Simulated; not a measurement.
Consider CdS in the zinc blende structure (space group F-43m, No. 216; a = 5.825 Å). Axes: x, y, z lie along the cube axes.

All numbers come from Kohn–Sham DFT with the PBEsol functional, run with PAW and 420 eV plane waves, no spin-orbit coupling, earlier PAW set.

Strains are applied to the cell and any free atomic positions relax; under biaxial strain the out-of-plane vector relaxes too.

One change was made to it. Results:

The valence-band top at Γ (three highest levels, from the VBM) becomes 0.00, -0.04, -0.20 eV (base: 0.00, 0.00, 0.00 eV); the shortest interatomic distance decreases by 0.021 Å to 2.501 Å; the band gap drops by 0.05 eV (1.01 eV → 0.96 eV).

### Question
Name the change that was made.
A. biaxial strain −2.47 %, plane normal [110], relaxed out of plane
B. biaxial strain +4.19 %, plane normal [001], relaxed out of plane
C. uniaxial strain ε_zz = −1.83 %

### Answer
A, biaxial strain −2.47 %, plane normal [110], relaxed out of plane. For comparison, the band gap in the other runs: uniaxial strain ε_zz = −1.83 % gives 1.01 eV; biaxial strain +4.19 %, plane normal [001], relaxed out of plane gives 0.79 eV.

No phonon test of stability was made.
